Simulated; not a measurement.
Mg on the Ga site + 1 H in zinc-blende GaN. Calculation: PBE, PAW (plane waves to 420 eV).

Input file:

Input:
```yaml
crystal:
  lattice:
    - [9.0971308, 0.0, 0.0]
    - [0.0, 0.0, -9.0971308]
    - [0.0, 9.0971308, 0.0]
  atoms:
    - { symbol: Mg, position: [0.0027144729, 0.0036653685, -0.0030884309] }
    - { symbol: Ga, position: [-0.0036914057, 0.2497546462, 0.2515417262] }
    - { symbol: Ga, position: [0.2488082008, -0.002746823, 0.2515427555] }
    - { symbol: Ga, position: [0.2563301255, 0.2572722899, 0.0137882912] }
    - { symbol: N, position: [0.12397685, 0.1249230432, 0.3756593552] }
    - { symbol: N, position: [0.1231930083, 0.3767311071, 0.128273129] }
    - { symbol: N, position: [0.3757858624, 0.1241372752, 0.1282753511] }
    - { symbol: N, position: [0.3739939282, 0.3749422085, 0.3762045588] }
    - { symbol: Ga, position: [-0.0011919212, -0.0002466722, 0.4996005693] }
    - { symbol: Ga, position: [-0.0141692198, 0.2572750105, 0.7432948609] }
    - { symbol: Ga, position: [0.2563255283, -0.0132123455, 0.7433017928] }
    - { symbol: Ga, position: [0.2485658218, 0.2495114392, 0.4991464252] }
    - { symbol: N, position: [0.1412246117, 0.1421684552, 0.8584013673] }
    - { symbol: N, position: [0.1231525483, 0.375540983, 0.6250309669] }
    - { symbol: N, position: [0.3745956086, 0.1240987605, 0.6250304134] }
    - { symbol: N, position: [0.3745961543, 0.3755419847, 0.8764722891] }
    - { symbol: Ga, position: [-0.0011913425, 0.5009706289, 0.0008168111] }
    - { symbol: Ga, position: [0.0012139662, 0.7523691953, 0.2482023213] }
    - { symbol: Ga, position: [0.2497030212, 0.5018214396, 0.2522740422] }
    - { symbol: Ga, position: [0.248808343, 0.7490300178, 0.0033167823] }
    - { symbol: N, position: [0.1237962366, 0.625108892, 0.3754629082] }
    - { symbol: N, position: [0.1296775505, 0.8729739809, 0.1275964196] }
    - { symbol: N, position: [0.3755026262, 0.6239850517, 0.1261895665] }
    - { symbol: N, position: [0.3755018719, 0.8743807866, 0.3765876571] }
    - { symbol: Ga, position: [-0.0013803159, 0.5014750883, 0.4990962746] }
    - { symbol: Ga, position: [-0.0036904545, 0.7490300776, 0.7508176554] }
    - { symbol: Ga, position: [0.248566176, 0.5014251406, 0.7510588611] }
    - { symbol: Ga, position: [0.2497020927, 0.7482981134, 0.4987517195] }
    - { symbol: N, position: [0.1239777193, 0.6249114468, 0.8756475966] }
    - { symbol: N, position: [0.1231933708, 0.8722975485, 0.6238417065] }
    - { symbol: N, position: [0.3739940999, 0.6243672088, 0.6256308568] }
    - { symbol: N, position: [0.3757848402, 0.8722971264, 0.8764333916] }
    - { symbol: Ga, position: [0.5000264038, -0.0002472655, 0.0008184183] }
    - { symbol: Ga, position: [0.5008736061, 0.2506504304, 0.2522752352] }
    - { symbol: Ga, position: [0.7514211824, 0.002162879, 0.2482045964] }
    - { symbol: Ga, position: [0.7480824669, 0.2497542359, 0.003317372] }
    - { symbol: N, position: [0.6241609909, 0.124743967, 0.3754636919] }
    - { symbol: N, position: [0.6230384866, 0.3764483437, 0.1261901833] }
    - { symbol: N, position: [0.872027071, 0.1306256025, 0.1275979409] }
    - { symbol: N, position: [0.8734350627, 0.3764487611, 0.3765864584] }
    - { symbol: Ga, position: [0.5005276782, -0.0004341852, 0.4990976918] }
    - { symbol: Ga, position: [0.5004775148, 0.2495113032, 0.7510597237] }
    - { symbol: Ga, position: [0.7480823334, -0.0027463472, 0.7508168637] }
    - { symbol: Ga, position: [0.7473488094, 0.2506508511, 0.4987502556] }
    - { symbol: N, position: [0.6239652182, 0.1249229823, 0.8756484164] }
    - { symbol: N, position: [0.6234193247, 0.3749427269, 0.6256311048] }
    - { symbol: N, position: [0.8713484585, 0.1241381495, 0.6238390402] }
    - { symbol: N, position: [0.8713498447, 0.376731948, 0.8764331324] }
    - { symbol: Ga, position: [0.5005291927, 0.5014750777, 0.0010059401] }
    - { symbol: Ga, position: [0.5002247611, 0.7504025806, 0.2501701854] }
    - { symbol: Ga, position: [0.7494555688, 0.5011718039, 0.2501693595] }
    - { symbol: Ga, position: [0.7514232344, 0.7523686209, -0.0015892094] }
    - { symbol: N, position: [0.624124035, 0.6250704552, 0.3755014006] }
    - { symbol: N, position: [0.6248687971, 0.8753380028, 0.1252334243] }
    - { symbol: N, position: [0.8743927723, 0.6258129647, 0.1252318004] }
    - { symbol: N, position: [0.8743918634, 0.8753392307, 0.3747575958] }
    - { symbol: Ga, position: [0.4992843847, 0.5002322344, 0.5003401572] }
    - { symbol: Ga, position: [0.500873002, 0.7482981904, 0.7499224684] }
    - { symbol: Ga, position: [0.7473503728, 0.5018220833, 0.7499215527] }
    - { symbol: Ga, position: [0.7494558776, 0.750402703, 0.4994003739] }
    - { symbol: N, position: [0.6241621264, 0.6251095216, 0.875828617] }
    - { symbol: N, position: [0.623037803, 0.8743808964, 0.6241240393] }
    - { symbol: N, position: [0.8734354217, 0.6239853728, 0.6241232701] }
    - { symbol: N, position: [0.8720302608, 0.8729757461, 0.8699471931] }
    - { symbol: H, position: [0.206875367, 0.207837663, -0.2072614409] }
  host:
    repeats: [2, 2, 2]
    atoms:
      - { symbol: Ga, position: [0.0, 0.0, 0.0] }
      - { symbol: Ga, position: [0.0, 0.5, 0.5] }
      - { symbol: Ga, position: [0.5, 0.0, 0.5] }
      - { symbol: Ga, position: [0.5, 0.5, 0.0] }
      - { symbol: N, position: [0.25, 0.25, 0.75] }
      - { symbol: N, position: [0.25, 0.75, 0.25] }
      - { symbol: N, position: [0.75, 0.25, 0.25] }
      - { symbol: N, position: [0.75, 0.75, 0.75] }
basis:
  ecutwfc: 420
  ecutrho_ratio: 4
  xc_grid: 2
kpoints:
  mp_grid: { grid: [2, 2, 2], shift: [0.5, 0.5, 0.5] }
hamiltonian:
  xc: pbe
  dispersion: none
  pseudopotentials: { kind: paw }
scf:
  n_extra_bands: 22
  occupations: { method: fermi_dirac, width: 0.01 }
checkpoint:
  read: qp0m0.run
  write: qp0m0.mesh.run
  write_every: 1000
  write_wavefunctions: false
output:
  forces: true
  eigenvalues: true
  eigenstates:
    kpoints:
      - [0.0, 0.0, 0.0]
    e_range: [-2.5, 2.5]
    localisation: true
```

Log, shortened and rounded:

```
WARN the atoms were moved onto the symmetric positions of the space group found under crystal.symmetry.tolerance 1.0e-5 (fractional …
WARN at least one further symmetry operation maps every atom of the structure, as the run holds it, onto an atom to within 1.86e-5 (fractional), and is not …
WARN checkpoint.read: the run can stay near the saved state's solution: 12 site(s) moved relative to the saved geometry (max |Δs| = 2.447e-6 fractional) …
WARN dft: RAYON_NUM_THREADS=4 ignored (pool sized by the plan → 4); use --threads N
Pseudopotentials: kind: paw
Pseudopotential: Mg, paw, valence charge 10
Pseudopotential: Ga, paw, valence charge 13
Pseudopotential: N, paw, valence charge 5
Pseudopotential: H, paw, valence charge 1
Functional definition: PBE
density extrapolation: transplant  |δρ|_rms = 6.318e-2 e/Å³  SAD shift = 8.875e-5 e/Å³
Crystal: 65 atoms, lattice volume = 752.858 Å³
Basis set: ecut = 420 eV, 14771 PW (Γ), exchange–correlation on 128×128×128 points (8 copies of the dense FFT grid, shifted against one another)
Bands: 309, of which v1, the nominal top of the filled ones, is band 287 counted from 1 (286 counted from 0)
Symmetry: 2 space group operations
Space group: Cm (ITA 8), of the structure as read, at distance tolerance 9.1e-5 Å
k-points: 3 of 8 (time reversal used)
Initial density: read from a saved state, or passed on in memory by an earlier SCF of this step, an earlier step, the calling program or the single point that …
Initial wavefunctions: pseudopotential atomic-orbital guess
Eigensolver: davidson
Functional: x = pbe(κ = 0.804, μ = 0.219515), c = pbe(β = 0.066725)
iter 1 solved again at ethr=2.53e-9 eV; its pass at ethr=3.10e-3 eV (dr2=1.45e-5 eV) is discarded
SCF iter   1: F=—  HF=-131529.474545 eV  |F-HF|=—  |Δ(HF+E_count)|=         —  Δρ=2.43e-6  dr2=3.31e-8  ethr=2.53e-9  ⟨swp⟩=4.0  Hψ=7234  notcnv=0
all-band conjugate gradients solve this SCF's bands
preconditioner: auto → Resta (q_TF=auto, 2.608 Å⁻¹)
SCF iter   2: F=—  HF=-131529.475068 eV  |F-HF|=—  |Δ(HF+E_count)|=   5.23e-4  Δρ=1.24e-6  dr2=1.27e-8  ethr=5.76e-12  ⟨swp⟩=7.0  Hψ=4106  notcnv=0
SCF iter   3: F=-131529.475068 eV  HF=-131529.475068 eV  |F-HF|=1.16e-10  |Δ(HF+E_count)|=   2.18e-9  Δρ=6.73e-7  dr2=4.59e-9  ethr=2.22e-12  ⟨swp⟩=1.3  Hψ=2715  notcnv=0
SCF 1 converged in 3 iterations: F = -131529.475068 eV  dr2 = 4.59e-9
NSCF: frozen V_eff on 1 k-points
SCF converged after 3 iterations
Stability not checked: this state was not tested for a lower state beside it, because too few of the mixer's solves of this state at the end of the SCF gave a …
Free energy (F): -131529.475068 eV
Harris-Foulkes:  -131529.475068 eV  (|F-HF|=1.16e-10)
Internal energy: -131529.475068 eV  (E = F + TS)
E sigma→0 (E₀):  -131529.475068 eV
Fermi energy:    10.510383 eV
--- Per-component energies (eV) ---
  E_band       = -696.499746
  E_kinetic    = 7857.513279
  E_local      = -62984.688703  (includes V_loc(G=0)·N_el)
  E_nonlocal   = 14843.929829
  E_hartree    = 28732.019409
  E_xc         = -4083.334946
  E_vxc        = -4273.513287  (∫ρ·V_xc dr)
  E_paw        = -66148.384157  (= ΣΔE_a)
  E_vpaw       = -13603.778822  (= ΣTr[D̂ρ^β])
  E_aug_tail   = -0.000286  (compensation charges beyond the density's cutoff)
  E_ewald      = -49746.529493
  E_smearing   = -0.000000  (= −TS)
  E_closure    = -0.000000  (closes the sum)
  Σ components = -131529.475068   (vs F -131529.475068, Δ=0.00e0)
  [band-id]    e_kinetic+e_local+e_nonlocal+2·e_hartree+e_vxc+e_vpaw+e_augmentation_tail = -696.499172   (vs E_band -696.499746, Δ=5.74e-4)
--- Forces (eV/Å), atoms counted from 1 ---
  atom   1  Mg    -0.00154963     0.00163764     0.00163764
  atom   2  Ga    -0.00000310    -0.00000022    -0.00144348
  atom   3  Ga     0.00136456    -0.00002663    -0.00007026
  atom   4  Ga    -0.00093674     0.00333460     0.00078742
  atom   5  N      0.00002763     0.00094643     0.00001845
  atom   6  N      0.00072292    -0.00059983     0.00061822
  atom   7  N     -0.00059474    -0.00061897    -0.00071990
  atom   8  N     -0.00059014     0.00067437     0.00060249
  atom   9  Ga    -0.00033176    -0.00085199     0.00028864
  atom  10  Ga    -0.00279495     0.00110335     0.00110335
  atom  11  Ga    -0.00093674     0.00078742     0.00333460
  atom  12  Ga     0.00064526    -0.00266445    -0.00062885
  atom  13  N     -0.00668177     0.00621886     0.00621886
  atom  14  N      0.00068117     0.00151440     0.00151440
  atom  15  N     -0.00161703     0.00153222    -0.00076394
  atom  16  N     -0.00161703    -0.00076394     0.00153222
  atom  17  Ga    -0.00033176     0.00028864    -0.00085199
  atom  18  Ga    -0.00139708     0.00208304     0.00208304
  atom  19  Ga     0.00042251     0.00053445    -0.00003447
  atom  20  Ga     0.00136456    -0.00007026    -0.00002663
  atom  21  N      0.00031797    -0.00015004    -0.00015004
  atom  22  N      0.00252503    -0.00153630    -0.00153630
  atom  23  N      0.00027034    -0.00026352     0.00074411
  atom  24  N      0.00027034     0.00074411    -0.00026352
  atom  25  Ga    -0.00137095    -0.00080848    -0.00080848
  atom  26  Ga    -0.00000310    -0.00144348    -0.00000022
  atom  27  Ga     0.00064526    -0.00062885    -0.00266445
  atom  28  Ga     0.00042251    -0.00003447     0.00053445
  atom  29  N      0.00002763     0.00001845     0.00094643
  atom  30  N      0.00072292     0.00061822    -0.00059983
  atom  31  N     -0.00059014     0.00060249     0.00067437
  atom  32  N     -0.00059474    -0.00071990    -0.00061897
  atom  33  Ga     0.00075256     0.00028427     0.00028427
  atom  34  Ga     0.00006456     0.00053517    -0.00037941
  atom  35  Ga    -0.00197709     0.00194815     0.00139094
  atom  36  Ga     0.00005773    -0.00006947    -0.00136971
  atom  37  N      0.00009286    -0.00011512    -0.00026873
  atom  38  N     -0.00079515    -0.00027346    -0.00036276
  atom  39  N      0.00137066    -0.00143251    -0.00245298
  atom  40  N      0.00030482     0.00079015    -0.00027995
  atom  41  Ga     0.00084704    -0.00085183     0.00132269
  atom  42  Ga     0.00284416    -0.00072930    -0.00072930
  atom  43  Ga     0.00005773    -0.00136971    -0.00006947
  atom  44  Ga    -0.00050962    -0.00003084    -0.00038691
  atom  45  N     -0.00090399    -0.00003134    -0.00003134
  atom  46  N     -0.00060744     0.00066840     0.00066840
  atom  47  N      0.00054748     0.00057531    -0.00072269
  atom  48  N      0.00054748    -0.00072269     0.00057531
  atom  49  Ga     0.00084704     0.00132269    -0.00085183
  atom  50  Ga     0.00144790    -0.00059412    -0.00059412
  atom  51  Ga     0.00060225    -0.00058006    -0.00137802
  atom  52  Ga    -0.00197709     0.00139094     0.00194815
  atom  53  N     -0.00089359     0.00087708     0.00087708
  atom  54  N      0.00073756    -0.00067512    -0.00067512
  atom  55  N      0.00069728    -0.00063082    -0.00078310
  atom  56  N      0.00069728    -0.00078310    -0.00063082
  atom  57  Ga     0.00089526    -0.00090025    -0.00090025
  atom  58  Ga     0.00006456    -0.00037941     0.00053517
  atom  59  Ga    -0.00050962    -0.00038691    -0.00003084
  atom  60  Ga     0.00060225    -0.00137802    -0.00058006
  atom  61  N      0.00009286    -0.00026873    -0.00011512
  atom  62  N     -0.00079515    -0.00036276    -0.00027346
  atom  63  N      0.00030482    -0.00027995     0.00079015
  atom  64  N      0.00137066    -0.00245298    -0.00143251
  atom  65  H      0.00465962    -0.00457507    -0.00457507
  max |Σ_I F_I| component: 2.69e-5 eV/Å
--- Band table (eV) ---
  k-point 0: bands = [bands 276 to 297 of 309] ["8.2781", "8.3117", "8.3623", "8.3835", "8.3885", "8.4870", "8.5521", "8.6232", "8.6364", "8.7697", "9.0079", "9.0830", "11.9339", "13.1465", "13.2568", "13.2664", "13.3168", "13.3524", "13.4194", "13.6122", "13.9133", "13.9570"]
  k-point 1: bands = [bands 276 to 297 of 309] ["8.3071", "8.3076", "8.3076", "8.3744", "8.3744", "8.4858", "8.4858", "8.6511", "8.7357", "8.7357", "9.0914", "9.0914", "11.9261", "13.1346", "13.2750", "13.2750", "13.3503", "13.3503", "13.3868", "13.6052", "13.9504", "13.9504"]
  k-point 2: bands = [bands 276 to 297 of 309] ["8.2781", "8.3117", "8.3623", "8.3835", "8.3885", "8.4870", "8.5521", "8.6232", "8.6364", "8.7697", "9.0079", "9.0830", "11.9339", "13.1465", "13.2568", "13.2664", "13.3168", "13.3524", "13.4194", "13.6122", "13.9133", "13.9571"]
```
